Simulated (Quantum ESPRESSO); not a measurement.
**Input and output of a self-consistent single point for CdIn2S4 (Fd-3m, 14 atoms in the cell) (Quantum ESPRESSO)**

Method: PBEsol, GBRV 1.5 ultrasoft (PBESOL) pseudopotentials (plane waves; Quantum ESPRESSO 7.5).

The input file:

```fortran
&CONTROL
  calculation = 'scf'
  prefix = 'run'
  outdir = './out'
  pseudo_dir = './'
  tprnfor = .true.
  tstress = .true.
/
&SYSTEM
  ibrav = 0
  celldm(1) = 14.2830817332
  nat = 14
  ntyp = 3
  ecutwfc = 40
  ecutrho = 200
  occupations = 'smearing'
  smearing = 'gaussian'
  degauss = 0.000734986
/
&ELECTRONS
  conv_thr = 1e-10
/
ATOMIC_SPECIES
Cd   112.4140  cd_pbesol_v1.uspp.F.UPF
In   114.8180  in_pbesol_v1.4.uspp.F.UPF
S     32.0600  s_pbesol_v1.4.uspp.F.UPF
ATOMIC_POSITIONS {crystal}
Cd    0.0000000000    0.0000000000    0.0000000000
Cd    0.2500000000    0.2500000000    0.2500000000
In    0.6250000000    0.6250000000    0.1250000000
In    0.6250000000    0.1250000000    0.6250000000
In    0.6250000000    0.6250000000    0.6250000000
In    0.1250000000    0.6250000000    0.6250000000
S     0.3846200000    0.3846200000    0.8461400000
S     0.8653800000    0.4038600000    0.8653800000
S     0.3846200000    0.3846200000    0.3846200000
S     0.4038600000    0.8653800000    0.8653800000
S     0.3846200000    0.8461400000    0.3846200000
S     0.8653800000    0.8653800000    0.4038600000
S     0.8461400000    0.3846200000    0.3846200000
S     0.8653800000    0.8653800000    0.8653800000
K_POINTS {automatic}
3 3 3  0 0 0
CELL_PARAMETERS {alat}
   0.0000000000     0.7071067812     0.7071067812
   0.7071067812     0.0000000000     0.7071067812
   0.7071067812     0.7071067812     0.0000000000
```

Output (repeated stretches shortened):

```
     Message from routine setup:
     using ibrav=0 with symmetry is DISCOURAGED, use correct ibrav instead
     G-vector sticks info
     --------------------
     sticks:   dense  smooth     PW     G-vecs:    dense   smooth      PW
     Sum        2815    2245    613                98405    70481   10081

     bravais-lattice index     =            0
     lattice parameter (alat)  =      14.2831  a.u.
     unit-cell volume          =    2060.3963 (a.u.)^3
     number of atoms/cell      =           14
     number of atomic types    =            3
     number of electrons       =       124.00
     number of Kohn-Sham states=           74
     kinetic-energy cutoff     =      40.0000  Ry
     charge density cutoff     =     200.0000  Ry
     scf convergence threshold =      1.0E-10
     mixing beta               =       0.7000
     number of iterations used =            8  plain     mixing
     Exchange-correlation= SLA  PW   PSX  PSC
                           (   1   4  10   8   0   0   0)

     crystal axes: (cart. coord. in units of alat)
               a(1) = (   0.000000   0.707107   0.707107 )
               a(2) = (   0.707107   0.000000   0.707107 )
               a(3) = (   0.707107   0.707107   0.000000 )

     reciprocal axes: (cart. coord. in units 2 pi/alat)
               b(1) = ( -0.707107  0.707107  0.707107 )
               b(2) = (  0.707107 -0.707107  0.707107 )
               b(3) = (  0.707107  0.707107 -0.707107 )

     ./cd_pbesol_v1.uspp.F.UPF
     Pseudo is Ultrasoft + core correction, Zval = 12.0
     Using radial grid of  889 points,  6 beta functions with:
     Q(r) pseudized with  6 coefficients,  rinner =    1.000   1.000   1.000
                                                       1.000   1.000

     ./in_pbesol_v1.4.uspp.F.UPF
     Pseudo is Ultrasoft + core correction, Zval = 13.0
     Using radial grid of  889 points,  6 beta functions with:
   [... lines left out ...]
         9        S      tau(   9) = (   0.5439348   0.5439348   0.5439348  )
        10        S      tau(  10) = (   1.2238321   0.8974882   0.8974882  )
        11        S      tau(  11) = (   0.8702787   0.5439348   0.8702787  )
        12        S      tau(  12) = (   0.8974882   0.8974882   1.2238321  )
        13        S      tau(  13) = (   0.5439348   0.8702787   0.8702787  )
        14        S      tau(  14) = (   1.2238321   1.2238321   1.2238321  )

     number of k points=     4  Gaussian smearing, width (Ry)=  0.0007
                       cart. coord. in units 2pi/alat
        k(    1) = (   0.0000000   0.0000000   0.0000000), wk =   0.0740741
        k(    2) = (   0.2357023   0.2357023  -0.2357023), wk =   0.5925926
        k(    3) = (   0.4714045   0.0000000   0.0000000), wk =   0.4444444
        k(    4) = (  -0.0000000  -0.4714045   0.4714045), wk =   0.8888889

     Dense  grid:    98405 G-vectors     FFT dimensions: (  72,  72,  72)

     Smooth grid:    70481 G-vectors     FFT dimensions: (  60,  60,  60)

     Initial potential from superposition of free atoms

     starting charge     116.9996, renormalised to     124.0000

     negative rho (up, down):  4.648E-02 0.000E+00
     Self-consistent Calculation

     iteration #  1     ecut=    40.00 Ry     beta= 0.70
     Davidson diagonalization with overlap
     ethr =  1.00E-02,  avg # of iterations =  3.8

     negative rho (up, down):  4.042E-02 0.000E+00

     total energy              =    -951.65573198 Ry
     estimated scf accuracy    <       5.88360744 Ry

     iteration #  2     ecut=    40.00 Ry     beta= 0.70
     Davidson diagonalization with overlap
     ethr =  4.74E-03,  avg # of iterations =  2.0

     negative rho (up, down):  4.488E-02 0.000E+00

     total energy              =    -953.69229028 Ry
     estimated scf accuracy    <       3.43026688 Ry

     iteration #  3     ecut=    40.00 Ry     beta= 0.70
     Davidson diagonalization with overlap
     ethr =  2.77E-03,  avg # of iterations =  2.0

     negative rho (up, down):  4.488E-02 0.000E+00

     total energy              =    -954.39019973 Ry
     estimated scf accuracy    <       0.11273617 Ry

   [... 7 blocks of this kind left out ...]

     iteration # 11     ecut=    40.00 Ry     beta= 0.70
     Davidson diagonalization with overlap
     ethr =  9.68E-13,  avg # of iterations =  4.2

     negative rho (up, down):  4.502E-02 0.000E+00

     total energy              =    -954.42605012 Ry
     estimated scf accuracy    <          1.8E-10 Ry

     iteration # 12     ecut=    40.00 Ry     beta= 0.70
     Davidson diagonalization with overlap
     ethr =  1.42E-13,  avg # of iterations =  3.5

     negative rho (up, down):  4.502E-02 0.000E+00
     End of self-consistent calculation

          k = 0.0000 0.0000 0.0000 (  8801 PWs)   bands (ev):

    -7.1744  -7.1744  -7.1744  -6.7536  -6.6336  -6.6336  -6.5566  -6.5566
    -6.5566  -6.4722  -6.4722  -6.4722  -6.4491  -6.4491  -6.4053  -6.4053
    -6.4053  -6.3576  -6.3576  -6.3576  -6.1218  -5.0594  -4.8198  -4.8198
    -4.8198  -3.7479  -3.7479  -3.7479  -0.4553  -0.4553  -0.4352  -0.4352
    -0.4352  -0.3895  -0.3895  -0.3895  -0.3789  -0.3789   1.0984   1.2640
     1.2640   1.2640   1.6735   2.9340   2.9340   4.5645   4.5645   4.5645
     5.0353   5.0353   5.0353   6.4706   6.4706   6.4706   6.5838   6.5838
     6.5838   6.7605   6.7605   6.8334   6.8334   6.8334   8.4125   8.9315
     8.9315   8.9315   9.4312  10.7623  11.1557  11.1557  11.1557  12.8145
    12.8145  12.8145

          k = 0.2357 0.2357-0.2357 (  8802 PWs)   bands (ev):

    -7.1699  -7.0715  -7.0715  -6.7544  -6.7544  -6.6737  -6.5953  -6.5953
    -6.5571  -6.4783  -6.4631  -6.4631  -6.4460  -6.4460  -6.4442  -6.4104
    -6.4104  -6.3855  -6.3855  -6.3576  -5.9632  -5.3286  -4.8935  -4.5303
    -4.5303  -3.9983  -3.9983  -3.7082  -0.6383  -0.5379  -0.4868  -0.4868
    -0.4546  -0.4546  -0.3867  -0.3867  -0.3774  -0.3774   1.4123   1.5224
     1.5224   2.1315   2.3851   3.2095   3.2095   3.9656   4.4123   4.4123
     4.6633   4.9240   4.9240   5.1813   5.4016   5.9219   5.9219   6.1109
     6.1109   6.5664   6.5858   6.5858   6.9016   6.9016   9.5602   9.7324
     9.7324   9.9788  10.2976  10.9008  11.9034  11.9034  11.9485  12.6477
    12.8417  12.8417

   [... 2 blocks of this kind left out ...]

     the Fermi energy is     8.2421 ev

!    total energy              =    -954.42605012 Ry
     estimated scf accuracy    <          1.6E-12 Ry
     smearing contrib. (-TS)   =      -0.00000000 Ry
     internal energy E=F+TS    =    -954.42605012 Ry

     The total energy is F=E-TS. E is the sum of the following terms:
     one-electron contribution =    -286.04246726 Ry
     hartree contribution      =     232.04389897 Ry
     xc contribution           =    -295.30188137 Ry
     ewald contribution        =    -605.12560045 Ry

   [... lines left out ...]
     atom    3 type  2   force =     0.00000000    0.00000000   -0.00000000
     atom    4 type  2   force =     0.00000000    0.00000000   -0.00000000
     atom    5 type  2   force =    -0.00000000    0.00000000    0.00000000
     atom    6 type  2   force =    -0.00000000    0.00000000    0.00000000
     atom    7 type  3   force =     0.00507166    0.00507166   -0.00507166
     atom    8 type  3   force =    -0.00507166    0.00507166   -0.00507166
     atom    9 type  3   force =    -0.00507166   -0.00507166   -0.00507166
     atom   10 type  3   force =     0.00507166   -0.00507166   -0.00507166
     atom   11 type  3   force =     0.00507166   -0.00507166    0.00507166
     atom   12 type  3   force =    -0.00507166   -0.00507166    0.00507166
     atom   13 type  3   force =    -0.00507166    0.00507166    0.00507166
     atom   14 type  3   force =     0.00507166    0.00507166    0.00507166

     Total force =     0.024846     Total SCF correction =     0.000001

     negative rho (up, down):  4.502E-02 0.000E+00
          total   stress  (Ry/bohr**3)                   (kbar)     P=       34.16
   0.00023218   0.00000000  -0.00000000           34.16        0.00       -0.00
   0.00000000   0.00023218  -0.00000000            0.00       34.16       -0.00
  -0.00000000  -0.00000000   0.00023218           -0.00       -0.00       34.16

   JOB DONE.
```

The run converged in 12 iterations.

The starting cell comes from a database of computed structures (which also holds hypothetical and non-ambient phases and stackings), without a prior relaxation at this level. Its lattice was rescaled by a random factor within 2.5 % of one. With a pressure of about 3 GPa the cell is away from its equilibrium volume at this level.

Cost on one core of a shared machine: roughly 90 s.
